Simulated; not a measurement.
Spinel CdAl₂O₄, treated with PBEsol (PAW).

Settings: plane-wave cutoff 520 eV, 8×8×8 k mesh, Fermi–Dirac smearing 0.01 eV, scalar-relativistic PAW data made under PBE.

The direct gap at Γ against volume; x = 100 ln(V/10.510 Å³). One gap is withheld.

| V (Å³/atom) | x | gap (eV) |
|---|---|---|
| 10.090 | -4.08 | ? |
| 10.300 | -2.02 | 2.857 |
| 10.510 | 0.00 | 2.753 |
| 10.720 | 1.98 | 2.650 |
| 10.931 | 3.93 | 2.549 |

### Question
Fit a straight line to the rows shown, give the volume deformation potential and predict the withheld gap.

### Answer
Means of the 4 rows: x̄ = 0.973, ȳ = 2.7022 eV. Σ(x − x̄)(y − ȳ) = -1.0183 and Σ(x − x̄)² = 19.663, so the slope is -0.0518 eV per unit of x, and dE_g/d ln V = -5.2 eV. At x = -4.08: 2.7022 + (-0.0518) × (-4.08 − (0.973)) = 2.964 eV. The run gives 2.962 eV, 0.002 eV below the line.

Spin–orbit coupling is not included.
